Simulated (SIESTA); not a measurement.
SIESTA run on K2S (Fm-3m, 3 atoms in the cell): relaxation of cell and atoms.

Method of the run: SIESTA with GGA PBE, numerical atomic orbitals TZP, PseudoDojo PBE standard norm-conserving potentials (rewritten from UPF to PSML).

```
CELL_PARAMETERS angstrom
      0.00000     3.73649     3.73649
      3.73649     0.00000     3.73649
      3.73649     3.73649     0.00000
ATOMIC_POSITIONS crystal
  K  0.25000 0.25000 0.25000
  K  0.75000 0.75000 0.75000
  S  0.00000 0.00000 0.00000
```

Reference input (self-consistent single point, DFT, GGA PBE, numerical atomic orbitals TZP, PseudoDojo PBE standard norm-conserving potentials (rewritten from UPF to PSML)): XC.functional = GGA; XC.authors = PBE; potentials = PseudoDojo PBE standard; PAO.BasisSize = TZP; PAO.EnergyShift = 0.01 Ry; MeshCutoff = 400 Ry; kgrid.MonkhorstPack = 6 6 6; OccupationFunction = FD; ElectronicTemperature = 0.05 eV; MaxSCFIterations = 150; SCF.Mixer.Method = Pulay; SCF.Mixer.Weight = 0.2. This run's input differs from it in these lines:

```diff
@@ -42,2 +42,7 @@
 Diag.ParallelOverK           true
+MD.TypeOfRun                 Broyden
+MD.Steps                     40
+MD.MaxForceTol               0.02 eV/Ang
+MD.VariableCell              true
+MD.MaxStressTol              0.05 GPa
 WriteForces                  true
```

The program printed (abridged):

```
        iscf     Eharris(eV)        E_KS(eV)     FreeEng(eV)     dDmax    Ef(eV) dHmax(eV)
   scf:    1    -1931.872921    -1934.709945    -1934.709945  1.157195 -4.982992  6.063351
   scf:    2    -1936.631269    -1935.765977    -1935.765977  0.088537 -5.070490  3.073849
   scf:    3    -1936.323218    -1936.186704    -1936.186704  0.102221 -4.409317  0.546096
   scf:    4    -1936.082737    -1936.158250    -1936.158250  0.154169 -4.480567  1.097849
   scf:    5    -1936.224242    -1936.198523    -1936.198523  0.018548 -4.471334  0.295860
   scf:    6    -1936.202996    -1936.201634    -1936.201634  0.011970 -4.387982  0.017497
   scf:    7    -1936.201601    -1936.201620    -1936.201620  0.002389 -4.404309  0.026909
   scf:    8    -1936.201655    -1936.201648    -1936.201648  0.001245 -4.376725  0.002625
   scf:    9    -1936.201648    -1936.201648    -1936.201648  0.000065 -4.376815  0.000663
SCF Convergence by DM+H criterion
max |DM_out - DM_in|         :     0.0000652361
max |H_out - H_in|      (eV) :     0.0006625112
SCF cycle converged after 9 iterations

Using DM_out to compute the final energy and forces

siesta: E_KS(eV) =            -1936.2016

siesta: E_KS - E_eggbox =     -1936.2016

siesta: Atomic forces (eV/Ang):
     1    0.000008    0.000008    0.000008
     2   -0.000008   -0.000008   -0.000008
     3    0.000000   -0.000000   -0.000000
   Tot   -0.000000    0.000000   -0.000000
   Max    0.000008
   Res    0.000007    sqrt( Sum f_i^2 / 3N )
   Max    0.000008    constrained

Stress tensor Voigt[x,y,z,yz,xz,xy] (kbar):        1.98        1.98        1.98       -0.00       -0.00       -0.00
(Free)E + p*V (eV/cell)    -1936.3305
Target enthalpy (eV/cell)    -1936.2016

   [... lines left out ...]
siesta: Pressure (static):         -1.97897792  kBar
siesta: Pressure (total):         -1.97897792  kBar
No target stress found, assuming hydrostatic MD.TargetPressure.
Target stress (kBar)
outcell: Cell volume (Ang**3)        :    103.5765
        iscf     Eharris(eV)        E_KS(eV)     FreeEng(eV)     dDmax    Ef(eV) dHmax(eV)
siesta: Pressure (static):         -0.39128629  kBar
siesta: Pressure (total):         -0.39128629  kBar
outcell: Cell volume (Ang**3)        :    103.5765
siesta: FreeEng =     -1936.202225
   [... lines left out ...]
siesta:     0.000244   -0.000001   -0.000001
siesta:    -0.000001    0.000244   -0.000001
siesta:    -0.000001   -0.000001    0.000244

siesta: Cell volume =        103.576526 Ang**3

siesta: Pressure (static):
siesta:                Solid            Molecule  Units
siesta:          -0.00000266         -0.00000266  Ry/Bohr**3
siesta:          -0.00024422         -0.00024457  eV/Ang**3
siesta:          -0.39128629         -0.39185118  kBar
```

The run converged. 

Summary of the result:
```
Property                                                                                                                 Value
------------------------------------------------  ----------------------------------------------------------------------------
Free energy E − TS                                                                                               -1936.2022 eV
Top of the valence band (on the code's own zero)                                                                      -5.53 eV
Gap on the k-point mesh                                                                                                2.04 eV
Pressure                                                                                                             -0.04 GPa
Final cell                                        a = 5.2714 Å, b = 5.2714 Å, c = 5.2714 Å, α = 60.00°, β = 60.00°, γ = 60.00°
Final volume per atom                                                                                                 34.53 Å³
Relaxation steps                                                                                                             4
```

The starting cell has typed, rounded lattice constants, without a prior relaxation at this level. Its lattice was rescaled by a random factor within 2.5 % of one. Values carry the incompleteness of an atom-centred basis. The basis of the alkali or alkaline-earth atoms may lack their empty d shell, which can raise the gap.

Cost on one core of a shared machine: roughly 40 s.
